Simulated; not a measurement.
TaS2: biaxial strain +0.99 %, plane normal [001], relaxed out of plane

Take TaS$_{2}$ in the CdI2 type structure (space group P-3m1, No. 164; a = 3.278 Å, c = 5.588 Å; layered, stacked along the Cartesian z axis; relaxed with 0.1 eV smearing) as the base. Axes: x lies along a and z along c of the hexagonal cell.

The change: tensile biaxial strain of 0.99 % in the plane normal to [001], as in epitaxy on a mismatched substrate; the out-of-plane cell vector and the atoms relax.

Method: PBEsol-D3(BJ), PAW, cutoff 420 eV, no spin-orbit coupling, earlier PAW set. Γ-centred 20×20×11 mesh, Fermi–Dirac width 0.1 eV.

The volume per atom increases by 0.27 Å³ (17.33 Å³ → 17.60 Å³) and the shortest interatomic distance rises by 0.005 Å (2.445 Å → 2.450 Å). The pressure (mean of the normal stresses, compression positive) goes from zero to -1.5 GPa and the band gap remains zero. The out-of-plane strain is -0.42 %.

Both cells are the undistorted 1T structure with three atoms. Real 1T-TaS2 distorts into a charge-density wave with a larger cell at low temperature, which these cells cannot show, so the zero gap holds for the undistorted structure only. Dynamical stability was not tested. The final runs are not spin-polarised. An odd electron count without spin: TaS2.
